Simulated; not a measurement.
**Mg2Si: isotropic strain +5.93 %**

Consider Mg2Si (space group Fm-3m, No. 225; a = 6.338 Å).

It is then changed as follows: every lattice vector is stretched by 5.93 %; the atoms relax in the strained cell.

Calculations: r2SCAN, no SOC. Settings: 9×9×9 k-points, 0.05 eV Fermi–Dirac smearing.

```json
[
 {"quantity": "volume per atom", "base": "21.22 Å³", "changed": "25.22 Å³", "shift": "+4.00 Å³"},
 {"quantity": "space group", "base": "Fm-3m (No. 225)", "changed": "Fm-3m (No. 225)", "shift": "–"},
 {"quantity": "shortest interatomic distance", "base": "274.4 pm", "changed": "290.7 pm", "shift": "+16.3 pm"},
 {"quantity": "energy relative to the base (free energy F)", "base": "0 meV/atom", "changed": "+103 meV/atom", "shift": "+103 meV/atom"},
 {"quantity": "band gap", "base": "0.45 eV", "changed": "0.50 eV", "shift": "+0.05 eV"},
 {"quantity": "gap character", "base": "indirect, Γ → X", "changed": "indirect, Γ → X", "shift": "–"},
 {"quantity": "width of the top valence band", "base": "2.74 eV", "changed": "2.37 eV", "shift": "-0.37 eV"},
 {"quantity": "electron mass", "base": "0.56 mₑ along k, 0.19 mₑ across (at X)", "changed": "1.1 mₑ along k, 0.16 mₑ across (at X)", "shift": "–"},
 {"quantity": "hole mass (degenerate bands, along [100])", "base": "0.17, 0.34, 0.34 mₑ (at Γ)", "changed": "0.11, 0.35, 0.35 mₑ (at Γ)", "shift": "–"},
 {"quantity": "valley order (the lowest conduction-band minima on the path, energy above the VBM, named in the base's zone)", "base": "X along ⟨100⟩ 0.45 eV; L along ⟨111⟩ 1.76 eV", "changed": "X along ⟨100⟩ 0.50 eV; L along ⟨111⟩ 1.07 eV; Γ 1.44 eV", "shift": "–"}
]
```

Cost of the whole job for the changed cell (relaxation, final SCF and bands): about 30 core-seconds (a rough figure).

Masses are band curvatures over ±0.01 Å⁻¹ around the edge. Along k means along the line from Γ to the band edge. Whether these cells are dynamically stable was not tested.
